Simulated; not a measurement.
## PBE and r2SCAN on neutral defects in zinc-blende BP

Formation energies of the neutral state (stable somewhere in the gap where other charges were run) from the perfect host, its own elements and from fcc Al; rhombohedral Bi; rhombohedral Sb; ½ O2 (triplet), every term with the same functional: PBE relaxations, and r2SCAN in the same spin state in PBE's cell and at PBE's places, which aren't its own minimum, while each reference phase is relaxed with its own functional. With the elements as references the values stand at no chemical limit of the compound.

Columns by functional: PBE, PAW; r2SCAN on PBE geometries, PAW run with an electronic-structure code. Cell and caveats: 64-site cell; 2×2×2 shifted k-points; no spin–orbit coupling; not converged in cell size; flagged in the runs: for some of the defects a strain field that reaches the edge of the cell. Each defect was relaxed from one start or a few, so a lower configuration may exist. The reference for O is spin-polarised. Semilocal functionals overbind O2, which shifts all values for O alike.

```tsv
defect [sites at the start; spin in μB]	E_f, PBE (eV)	E_f, r2SCAN (eV)
O on the P site [the P site; moment 1.0]	1.22	1.25
O on the P site (broken-bond start) [the P site; started 0.95 Å off site, one bond broken; moment 1.0]	1.22	1.25
Al on the B site [the B site; unpolarised]	2.06	withheld
Sb on the P site [the P site; unpolarised]	2.65	2.60
Bi on the P site [the P site; unpolarised]	4.10	4.08
```

Problem. Fit a straight line y = a + b·x to the 4 complete rows (x: E_f, PBE (eV); y: E_f, r2SCAN (eV)) and predict the withheld row, Al on the B site [the B site; unpolarised].

Solution. Means x̄ = 2.297, ȳ = 2.295; Σ(x − x̄)² = 5.695, Σ(x − x̄)(y − ȳ) = 5.577; so b = 0.9792 and a = ȳ − b·x̄ = 0.04523, with R² = 1.00 and a root-mean-square residual of 0.02. At x = 2.06 the line gives ȳ + b(x − x̄) = 2.06.

The run for Al on the B site [the B site; unpolarised] gave 1.96, so the line lies 0.10 too high.

Over all 5 rows r2SCAN less PBE is -0.02 eV on average (median -0.02, from -0.10 to 0.03); the rows are of unlike kinds, so the high R² of such a line mostly reflects the spread of x.
